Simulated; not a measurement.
Structure of molten silicon oxynitride (Si$_{24}$O$_{36}$N$_{8}$) (periodic cell): The frame is taken from the liquid, at a set temperature of 3300 K (mean kinetic temperature of the stretch 3282 K), run with the CHGNet potential and a short-range wall. O and N atoms were pushed apart under 1.9 Å during the dynamics, to hinder bonds among them. The volume is set by the preparation, not predicted. It is a model cell: composition and starting density were chosen by hand, and all elements were melted together. The stretch lasted under a few ps.

```
CELL_PARAMETERS angstrom
      9.86066     0.00000     0.00000
      0.00000     9.86066     0.00000
      0.00000     0.00000     9.86066
ATOMIC_POSITIONS crystal
  Si 0.38414 0.52218 0.04653
  Si 0.12304 0.77706 0.05704
  Si 0.11910 0.76319 0.78468
  Si 0.43854 0.59850 0.40362
  Si 0.81110 0.56995 0.17429
  Si 0.89955 0.64692 0.93513
  Si 0.84516 0.90898 0.68484
  Si 0.64270 0.43785 0.85208
  Si 0.50096 0.16984 0.70455
  Si 0.03700 0.19668 0.95588
  Si 0.54708 0.86738 0.82026
  Si 0.40344 0.93667 0.35887
  Si 0.25039 0.33257 0.78216
  Si 0.39119 0.59921 0.76265
  Si 0.60769 0.62858 0.59305
  Si 0.07916 0.99826 0.26377
  Si 0.56745 0.78196 0.14805
  Si 0.12825 0.48511 0.03804
  Si 0.75355 0.11946 0.92883
  Si 0.61566 0.31318 0.12141
  Si 0.32471 0.32092 0.26352
  Si 0.61744 0.26175 0.46509
  Si 0.87563 0.15524 0.43404
  Si 0.10628 0.30321 0.47463
  O  0.50049 0.15998 0.52059
  O  0.45922 0.64926 0.15316
  O  0.59895 0.57005 0.41327
  O  0.18686 0.86484 0.92733
  O  0.96446 0.55486 0.08123
  O  0.96018 0.77762 0.01787
  O  0.14596 0.21498 0.83508
  O  0.34559 0.19879 0.74554
  O  0.94756 0.02965 0.35672
  O  0.17026 0.35345 0.62228
  O  0.23513 0.63491 0.05216
  O  0.71441 0.13301 0.36461
  O  0.87002 0.06789 0.59903
  O  0.70493 0.44677 0.22471
  O  0.94245 0.29256 0.47102
  O  0.44395 0.60203 0.91684
  O  0.08126 0.83245 0.22925
  O  0.53010 0.69969 0.69404
  O  0.66516 0.16863 0.77277
  O  0.36579 0.43368 0.40730
  O  0.63555 0.48598 0.66618
  O  0.99341 0.64452 0.78967
  O  0.74806 0.72739 0.15830
  O  0.38488 0.44083 0.71889
  O  0.03037 0.84277 0.68507
  O  0.59278 0.79219 0.97975
  O  0.89083 0.14887 0.88434
  O  0.20461 0.26396 0.34612
  O  0.06799 0.33595 0.03123
  O  0.44823 0.97399 0.75665
  O  0.48768 0.92230 0.19388
  O  0.26211 0.71001 0.71735
  O  0.24674 0.02297 0.32131
  O  0.18076 0.47189 0.85438
  O  0.71340 0.19623 0.06142
  O  0.05174 0.07950 0.12406
  N  0.82954 0.69721 0.47699
  N  0.77629 0.54423 0.95196
  N  0.52659 0.39296 0.99819
  N  0.77891 0.76326 0.58388
  N  0.76011 0.89926 0.84319
  N  0.40342 0.78905 0.42584
  N  0.27766 0.40824 0.13549
  N  0.52118 0.29028 0.28272
```

All values below come from PBE, scalar-relativistic without spin-orbit coupling (plane waves to 420 eV, PAW). Sampling: the zone centre alone; Fermi-Dirac width 0.1 eV; no spin polarisation.

### Question
What static pressure (without the ions' kinetic part) does the frame have on this sampling and cutoff?

### Answer
-3.71 GPa

### Question
List the forces that the calculation returns.

### Answer

```
atom     Fx     Fy     Fz
----  -----  -----  -----
Si1    3.72   0.06   2.87
Si2   -0.23   2.79   2.71
Si3    1.59  -0.22   0.75
Si4   -2.98   0.77  -1.54
Si5   -3.28  -0.66  -1.97
Si6    1.86   1.24  -2.79
Si7    3.52   1.95  -1.31
Si8    1.72   2.10   1.71
Si9    0.37  -3.31  -1.35
Si10   1.37  -1.40   1.91
Si11   5.01  -1.38   3.33
Si12  -2.01   1.30  -3.24
Si13  -0.82   1.48  -3.32
Si14  -3.28   1.21  -0.87
Si15   9.09  -4.31  -9.32
Si16   2.56  -1.32  -1.42
Si17   0.52  -1.47  -2.64
Si18   1.52  -1.57  -0.99
Si19  -7.93  -4.14  -3.21
Si20  -1.88   2.32   5.29
Si21   8.29   2.10   2.97
Si22   0.63  -0.21  -4.88
Si23  -6.50  -7.83   1.52
Si24   3.79   1.55   3.43
O25   -1.25  -1.44   4.09
O26    0.42  -1.10   2.08
O27    0.55   1.65   3.17
O28   -1.19  -2.12  -0.52
O29    3.34  -1.09   1.87
O30    0.37   0.66  -1.15
O31   -2.48  -2.03   1.63
O32    2.94   0.35   0.27
O33    1.84   0.48  -0.10
O34   -1.99  -1.28  -3.56
O35   -4.25   0.53   0.31
O36    2.51   2.44   2.34
O37   -0.52  -1.45  -0.11
O38    2.06  -0.38  -1.91
O39    2.29   2.99  -0.32
O40   -0.68   1.28  -2.92
O41    1.76  -0.82  -2.64
O42   -7.62   6.29   8.55
O43   -2.51   0.38   1.23
O44   -0.22   4.21  -0.59
O45    1.08  -1.17   2.66
O46   -0.21  -1.22   3.55
O47   -1.92  -0.17   2.04
O48    0.17   0.51   0.13
O49   -3.67   5.08  -2.37
O50   -2.35   2.12  -1.71
O51    9.63   2.23  -0.82
O52   -5.61  -1.51   3.07
O53   -3.14  -1.85   1.27
O54    0.97   1.38  -0.39
O55    0.31  -0.17   1.80
O56    1.70  -1.73   0.82
O57    0.58  -1.25   0.21
O58    0.72   0.25   3.36
O59    0.07  -0.49   1.04
O60   -0.09   2.15  -3.48
N61   -0.50   3.04   4.07
N62   -5.30  -2.89  -1.68
N63    0.07   0.18  -0.88
N64   -0.71  -4.25  -4.43
N65   -1.65   1.88  -1.82
N66    0.71  -5.14   0.87
N67   -1.04   3.48  -3.92
N68   -1.85  -1.06  -2.78
```
(forces in eV/Å)
